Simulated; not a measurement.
Structure of liquid or glassy (it is in mid-quench) Ba12Zr12O36 (periodic cell): The frame is taken from the quench, at a set temperature of 2175 K (mean kinetic temperature of the ramp that ends there 2364 K), run with the CHGNet potential and a short-range wall. O atoms were pushed apart under 1.9 Å during the dynamics, to hinder bonds among them. The volume is set by the preparation, not predicted. It is a model cell: composition and starting density were chosen by hand, and all elements were melted together. The stretch lasted under a few ps.

```
BaZrO3
1.0
    9.80723     0.00000     0.00000
    0.00000     9.80723     0.00000
    0.00000     0.00000     9.80723
Ba Zr O
12 12 36
Direct
  0.77727   0.91610   0.88204
  0.27834   0.44240   0.72428
  0.63256   0.33921   0.81977
  0.49488   0.01965   0.30920
  0.57410   0.70220   0.63624
  0.02824   0.98135   0.17603
  0.93693   0.51701   0.74837
  0.35535   0.36690   0.10530
  0.96961   0.52168   0.43107
  0.77621   0.18304   0.48977
  0.16711   0.17741   0.45051
  0.77841   0.84007   0.32446
  0.05814   0.84231   0.54338
  0.74244   0.21598   0.15113
  0.01781   0.31128   0.12738
  0.44920   0.70378   0.98760
  0.42598   0.02570   0.66693
  0.03973   0.19057   0.78547
  0.74730   0.60036   0.10574
  0.18278   0.87433   0.82208
  0.41112   0.02479   0.97010
  0.56347   0.46948   0.39593
  0.10559   0.67861   0.08704
  0.29536   0.71148   0.35821
  0.67883   0.47280   0.55586
  0.85926   0.12990   0.75129
  0.47178   0.55444   0.82894
  0.25714   0.13373   0.79487
  0.52439   0.88282   0.07193
  0.10676   0.48324   0.19586
  0.69565   0.71448   0.92870
  0.01861   0.75597   0.89455
  0.61198   0.25393   0.31374
  0.50069   0.19247   0.04653
  0.92030   0.15117   0.00393
  0.23118   0.62978   0.91573
  0.10076   0.34376   0.90870
  0.52266   0.54051   0.14750
  0.57681   0.91640   0.58735
  0.76884   0.03103   0.17346
  0.39174   0.85136   0.84184
  0.27472   0.91081   0.40452
  0.38477   0.52504   0.47079
  0.07250   0.76833   0.30837
  0.15261   0.66615   0.54595
  0.32219   0.68363   0.14430
  0.73596   0.54474   0.31724
  0.23918   0.93181   0.02112
  0.06207   0.33676   0.61649
  0.06036   0.97914   0.69174
  0.24047   0.88866   0.64688
  0.81153   0.41062   0.04781
  0.50087   0.73654   0.37490
  0.56793   0.08970   0.78385
  0.46598   0.16539   0.53348
  0.91168   0.24780   0.28697
  0.94730   0.98049   0.41956
  0.89102   0.74737   0.10598
  0.88102   0.71324   0.60567
  0.18592   0.20741   0.19798
```

The numbers are results of PBE, scalar-relativistic without spin-orbit coupling (plane waves to 420 eV, PAW), not measurements. Sampling: the zone centre alone; Fermi-Dirac width 0.1 eV; no spin polarisation.

Q: What static pressure (without the ions' kinetic part) does the frame have on this sampling and cutoff?

A: 6.89 GPa

Q: Which atoms bear the largest forces, and how large is the r.m.s. force component?

A: O51 (6.88 eV/Å along [0.83, -0.20, -0.52]), O50 (5.63 eV/Å along [-0.76, 0.52, 0.39]), Zr20 (5.28 eV/Å along [-0.43, -0.41, 0.80]), O31 (5.26 eV/Å along [-0.45, -0.84, 0.30]), Zr15 (4.39 eV/Å along [0.67, -0.01, -0.74]), O46 (3.78 eV/Å along [-0.77, 0.14, 0.62]), O54 (3.59 eV/Å along [-0.12, 0.21, 0.97]), O47 (3.18 eV/Å along [0.49, 0.50, -0.72]). The r.m.s. component is 1.48 eV/Å.
